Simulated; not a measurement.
We look at the formation energy of TaRu (CsCl type, Pm-3m) from the elements. Reaction: Ru (hcp) + Ta (bcc) → TaRu (CsCl type). The sign is products less reactants. The value is per atom of the solid.

TaRu (CsCl type, Pm-3m), 2 atoms in the cell; this is a cell from a database of computed structures that this text hasn't matched to a measured one; spin state with PBE: run without spin, k-point mesh 16×16×16 on the run's own vectors.
```
CELL_PARAMETERS angstrom
      3.17484     0.00000     0.00000
      0.00000     3.17484     0.00000
      0.00000     0.00000     3.17484
ATOMIC_POSITIONS crystal
  Ta 0.50000 0.50000 0.50000
  Ru 0.00000 0.00000 0.00000
```

Ru (hcp, P6₃/mmc), 2 atoms in the cell; spin state with PBE: run without spin, k-point mesh 30×30×14 on the run's own vectors. Conventional cell: a = b = 2.722 Å, c = 4.294 Å, α = β = 90.00°, γ = 120.00°.

Ta (bcc, Im-3m), 1 atom in the cell, k-point mesh 26×26×26 on the run's own vectors. Conventional cell: a = 3.3204 Å, b = 3.3204 Å, c = 3.3204 Å, α = 90.00°, β = 90.00°, γ = 90.00°.

Plane-wave PAW calculations with the program, its default PAW set, cutoff 420 eV. The structures are at rest with PBE. Neutral cells; Fermi-Dirac smearing of at most 0.10 eV in the solids, energies taken to zero width. A dispersion term (D3(BJ), or D4 for r2SCAN) was computed beside these levels and is taken off wherever the name lacks it. Nuclei at rest; no vibrational terms. The runs are scalar-relativistic, without spin-orbit coupling.

Problem. What is the computed value (PBE)?

Solution. -0.27 eV/atom, for Ru (hcp) + Ta (bcc) → TaRu (CsCl type).
